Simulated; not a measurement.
```yaml
crystal:
  lattice:
    - [11.00000, 0.00000, 0.00000]
    - [0.00000, 11.00000, 0.00000]
    - [0.00000, 0.00000, 4.12837]
  atoms:
    - { symbol: Na, position: [0.50000, 0.50000, 0.00000] }
    - { symbol: F, position: [0.50000, 0.50000, 0.50000] }
```

Calculation: PBE (plane waves to 420 eV, PAW). Mesh 1×1×72. No spin polarisation. Isolated but for its images some 11 Å away. A hypothetical model. Symmetry and one short period hold its shape; lower forms weren't sought. Pairing along the axis is among the distortions not tried.

### Question
Tabulate the two highest filled and two lowest empty levels along the axis, from the valence top.

### Answer
```json
[
 {"k (2π/c)": "0.000", "v2 (eV)": "-0.01", "v1 (eV)": "-0.01", "c1 (eV)": "5.31", "c2 (eV)": "–"},
 {"k (2π/c)": "0.042", "v2 (eV)": "-0.01", "v1 (eV)": "-0.01", "c1 (eV)": "5.33", "c2 (eV)": "–"},
 {"k (2π/c)": "0.083", "v2 (eV)": "-0.01", "v1 (eV)": "-0.01", "c1 (eV)": "5.38", "c2 (eV)": "–"},
 {"k (2π/c)": "0.125", "v2 (eV)": "-0.01", "v1 (eV)": "-0.01", "c1 (eV)": "5.46", "c2 (eV)": "–"},
 {"k (2π/c)": "0.167", "v2 (eV)": "-0.01", "v1 (eV)": "-0.01", "c1 (eV)": "–", "c2 (eV)": "–"},
 {"k (2π/c)": "0.208", "v2 (eV)": "-0.01", "v1 (eV)": "-0.01", "c1 (eV)": "–", "c2 (eV)": "–"},
 {"k (2π/c)": "0.250", "v2 (eV)": "-0.01", "v1 (eV)": "-0.01", "c1 (eV)": "–", "c2 (eV)": "–"},
 {"k (2π/c)": "0.292", "v2 (eV)": "-0.01", "v1 (eV)": "-0.01", "c1 (eV)": "–", "c2 (eV)": "–"},
 {"k (2π/c)": "0.333", "v2 (eV)": "0.00", "v1 (eV)": "0.00", "c1 (eV)": "–", "c2 (eV)": "–"},
 {"k (2π/c)": "0.375", "v2 (eV)": "0.00", "v1 (eV)": "0.00", "c1 (eV)": "–", "c2 (eV)": "–"},
 {"k (2π/c)": "0.417", "v2 (eV)": "0.00", "v1 (eV)": "0.00", "c1 (eV)": "–", "c2 (eV)": "–"},
 {"k (2π/c)": "0.458", "v2 (eV)": "0.00", "v1 (eV)": "0.00", "c1 (eV)": "–", "c2 (eV)": "–"},
 {"k (2π/c)": "0.500", "v2 (eV)": "0.00", "v1 (eV)": "0.00", "c1 (eV)": "–", "c2 (eV)": "–"}
]
```
A dash stands for levels within 1 eV of the vacuum level or above it.
